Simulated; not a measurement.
## SiC, response to strain

Take SiC in the wurtzite structure (space group P6_3mc, No. 186; a = 3.092 Å, c = 5.074 Å) as the base. Axes: x lies along a and z along c of the hexagonal cell.

Strains are applied to the cell and any free atomic positions relax; under biaxial strain the out-of-plane vector relaxes too.

The values are results of an electronic-structure code, PBE, PAW, cutoff 420 eV, spin-orbit coupling left out, earlier PAW set, not measurements.

Candidates:
(a) strain tensor (xx, yy, zz, yz, xz, xy) = (+1.47, +0.03, +1.15, −0.08, −0.31, −0.97) %
(b) biaxial strain −4.54 %, plane normal [001], relaxed out of plane
(c) isotropic strain −1.93 %
(d) isotropic strain −0.57 %

For the base:

| Item | Value |
|---|---|
| Smallest direct gap | 3.95 eV |

Problem. Order them by smallest direct gap, highest first.

Solution. (b) biaxial strain −4.54 %, plane normal [001], relaxed out of plane (4.49 eV), (c) isotropic strain −1.93 % (4.06 eV), (d) isotropic strain −0.57 % (3.98 eV), (a) strain tensor (xx, yy, zz, yz, xz, xy) = (+1.47, +0.03, +1.15, −0.08, −0.31, −0.97) % (3.86 eV)

Whether these cells are dynamically stable was not tested.
